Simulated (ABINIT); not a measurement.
## Input and output of a self-consistent single point for YGe2 (I4_1/amd, 6 atoms in the cell) (ABINIT)

Method: PBEsol, norm-conserving pseudopotentials (PseudoDojo nc-sr-04 PBEsol standard) (plane waves; ABINIT).

The input file:

```
# YGe2, PseudoDojo nc-sr-04 PBEsol standard
pp_dirpath "./"
pseudos "Y.upf, Ge.upf"
acell 3*1.0 Angstrom
rprim
        -2.0218850000    2.0218850000    8.4276940000
         2.0218850000   -2.0218850000    8.4276940000
         2.0218850000    2.0218850000   -8.4276940000
natom 6
ntypat 2
znucl 39 32
typat 1 1 2 2 2 2
xcart
         0.0000000000    0.0000000000    8.4276940000
         2.0218850000    0.0000000000    4.2138470000
         0.0000000000    2.0218850000    5.5283987101
         0.0000000000    0.0000000000    1.3145517101
         0.0000000000    0.0000000000   15.5408362899
        -0.0000000000    2.0218850000    2.8992952899
      Angstrom
ecut 1061 eV
occopt 3
tsmear 0.1 eV
nband 49
kptopt 1
ngkpt 5 5 5
nshiftk 1
shiftk 0 0 0
nstep 60
toldfe 1.0e-09
prtwf 0
prtden 0
```

Log, with long lists cut:

```
 Symmetries : space group I4_1/a m d (#141); Bravais tI (body-center tetrag.)

 -outvars: echo values of preprocessed input variables --------
            acell      1.8897261329E+00  1.8897261329E+00  1.8897261329E+00 Bohr
             ecut      3.89910342E+01 Hartree
              ixc     -116133
         kptrlatt        5    0    0      0    5    0      0    0    5
          kptrlen      3.82080892E+01
            natom           6
            nband          49
            ngfft          96      96      96
             nkpt          18
            nstep          60
             nsym          16
           ntypat           2
           occopt           3
            rprim     -2.0218850000E+00  2.0218850000E+00  8.4276940000E+00
                       2.0218850000E+00 -2.0218850000E+00  8.4276940000E+00
                       2.0218850000E+00  2.0218850000E+00 -8.4276940000E+00
          spgroup         141
           toldfe      1.00000000E-09 Hartree
           tsmear      3.67493254E-03 Hartree
            typat      1  1  2  2  2  2
             xred      5.0000000000E-01  5.0000000000E-01  0.0000000000E+00
                       2.5000000000E-01  7.5000000000E-01  5.0000000000E-01
                       8.2799000000E-01  3.2799000000E-01  5.0000000000E-01
                       7.7989999999E-02  7.7989999999E-02  0.0000000000E+00
                       9.2201000000E-01  9.2201000000E-01  0.0000000000E+00
                       6.7201000000E-01  1.7201000000E-01  5.0000000000E-01
            znucl       39.00000   32.00000

== DATASET  1 ==================================================================

 Real(R)+Recip(G) space primitive vectors, cartesian coordinates (Bohr,Bohr^-1):
 R(1)= -3.8208089  3.8208089 15.9260336  G(1)=  0.0000000  0.1308623  0.0313951
 R(2)=  3.8208089 -3.8208089 15.9260336  G(2)=  0.1308623  0.0000000  0.0313951
 R(3)=  3.8208089  3.8208089-15.9260336  G(3)=  0.1308623  0.1308623  0.0000000
 Unit cell volume ucvol=  9.2998995E+02 bohr^3
 Angles (23,13,12)=  1.53736679E+02  1.53736679E+02  3.74824493E+01 degrees

 getcut: wavevector=  0.0000  0.0000  0.0000  ngfft=  96  96  96
         ecut(hartree)=     38.991   => boxcut(ratio)=   2.03076

12 -116133 2 -1 1746                          pspcod,pspxc,lmax,lloc,mmax
     nproj     2     2     2

12 -116133 2 -1 1560                          pspcod,pspxc,lmax,lloc,mmax
     nproj     2     2     2

   1.25241374E+04                                ecore*ucvol(ha*bohr**3)

_setup2: Arith. and geom. avg. npw (full set) are   10814.552   10814.543

--- !BeginCycle
solver: {iscf: 7, nstep: 60, nline: 4, wfoptalg: 0, }
tolerances: {toldfe: 1.00E-09, }
...

     iter   Etot(hartree)      deltaE(h)  residm     vres2
 ETOT  1  -432.40190243208    -4.324E+02 7.183E-01 6.459E+03
 ETOT  2  -438.10647300644    -5.705E+00 4.329E-02 1.335E+04
 ETOT  3  -438.41264429446    -3.062E-01 1.984E-02 2.908E+03
 ETOT  4  -438.49396701210    -8.132E-02 1.064E-02 1.109E+02
 ETOT  5  -438.49597868634    -2.012E-03 8.435E-03 6.372E+01
 ETOT  6  -438.49776777016    -1.789E-03 2.738E-03 1.070E+00
 ETOT  7  -438.49779826553    -3.050E-05 1.511E-03 1.030E-02
 ETOT  8  -438.49779850564    -2.401E-07 1.941E-03 2.222E-03
 ETOT  9  -438.49779854101    -3.537E-08 1.033E-03 7.392E-04
 ETOT 10  -438.49779856285    -2.184E-08 1.804E-03 2.282E-07
 ETOT 11  -438.49779856288    -3.240E-11 8.528E-04 8.490E-09
 ETOT 12  -438.49779856289    -1.057E-11 1.235E-03 2.970E-09

 At SCF step   12, etot is converged :
  for the second time, diff in etot=  1.057E-11 < toldfe=  1.000E-09

 Cartesian components of stress tensor (hartree/bohr^3)
  sigma(1 1)=  1.93204046E-04  sigma(3 2)=  0.00000000E+00
  sigma(2 2)=  1.93204046E-04  sigma(3 1)=  0.00000000E+00
  sigma(3 3)=  1.65640555E-04  sigma(2 1)=  0.00000000E+00

 ----iterations are completed or convergence reached----

 reduced coordinates (array xred) for    6 atoms
       0.500000000000      0.500000000000      0.000000000000
       0.250000000000      0.750000000000      0.500000000000
       0.827989999999      0.327989999999      0.500000000000
       0.077989999999      0.077989999999      0.000000000000
       0.922010000001      0.922010000001      0.000000000000
       0.672010000001      0.172010000001      0.500000000000
 cartesian forces (eV/Angstrom) at end:
    1     -0.00000000000000    -0.00000000000000     0.00000000000000
    2     -0.00000000000000    -0.00000000000000    -0.00000000000000
    3     -0.00000000000000     0.00000000000000    -0.05519880331539
    4     -0.00000000000000     0.00000000000000    -0.05519880331539
    5     -0.00000000000000    -0.00000000000000     0.05519880331539
    6      0.00000000000000     0.00000000000000     0.05519880331539
 frms,max,avg= 2.6020965E-02 5.5198803E-02   0.000E+00  0.000E+00  0.000E+00 e/A
 length scales=  1.889726132886  1.889726132886  1.889726132886 bohr
              =  1.000000000000  1.000000000000  1.000000000000 angstroms
 Fermi (or HOMO) energy (hartree) =   0.24004   Average Vxc (hartree)=  -0.39475
 Eigenvalues (hartree) for nkpt=  18  k points:
 kpt#   1, nband= 49, wtk=  0.00800, kpt=  0.0000  0.0000  0.0000 (reduced coord)
  -1.34324   -1.34320   -0.66628   -0.66628   -0.66608   -0.66257   -0.66209   -0.66079
  -0.66079   -0.66044   -0.66026   -0.66013   -0.66001   -0.65900   -0.65900   -0.65766
  -0.65754   -0.65754   -0.65754   -0.65741   -0.65682   -0.65642   -0.61150   -0.60984
  -0.60555   -0.60555   -0.60551   -0.60551   -0.18708   -0.12976   -0.08577    0.09369
   0.10843    0.16386    0.16386    0.19181    0.19181    0.21472    0.22352    0.25126
   0.29704    0.30138    0.30138    0.30670    0.30670    0.32535    0.33241    0.34295
   0.36522
      occupation numbers for kpt#   1
   2.00000    2.00000    2.00000    2.00000    2.00000    2.00000    2.00000    2.00000
   2.00000    2.00000    2.00000    2.00000    2.00000    2.00000    2.00000    2.00000
   2.00000    2.00000    2.00000    2.00000    2.00000    2.00000    2.00000    2.00000
   2.00000    2.00000    2.00000    2.00000    2.00000    2.00000    2.00000    2.00000
   2.00000    2.00000    2.00000    2.00000    2.00000    1.99796    1.97793    0.09023
   0.00000    0.00000    0.00000    0.00000    0.00000    0.00000    0.00000    0.00000
   0.00000
 prteigrs : prtvol=0 or 1, do not print more k-points.

--- !EnergyTerms
comment             : Components of total free energy in Hartree
kinetic             :  2.90846215232077E+02
hartree             :  1.18256954768655E+02
xc                  : -1.02185772808453E+02
Ewald energy        : -2.65979044738695E+02
psp_core            :  1.34669599173376E+01
local_psp           : -3.12641310684794E+02
non_local_psp       : -1.80259164266499E+02
internal            : -4.38495162580371E+02
'-kT*entropy'       : -2.63598252262019E-03
total_energy        : -4.38497798562894E+02
total_energy_eV     : -1.19321319184599E+04
band_energy         : -3.75248676559163E+01
...

-Cartesian components of stress tensor (GPa)         [Pressure= -5.4139E+00 GPa]
- sigma(1 1)=  5.68425834E+00  sigma(3 2)=  0.00000000E+00
- sigma(2 2)=  5.68425834E+00  sigma(3 1)=  0.00000000E+00
- sigma(3 3)=  4.87331255E+00  sigma(2 1)=  0.00000000E+00

 Calculation completed.
```

The run converged in 12 iterations.

The starting cell comes from a database of computed structures (which also holds hypothetical and non-ambient phases and stackings), without a prior relaxation at this level. Its lattice was rescaled by a random factor within 2.5 % of one. With a pressure of about -5 GPa the cell is away from its equilibrium volume at this level.

Cost on one core of a shared machine: roughly 30 min.
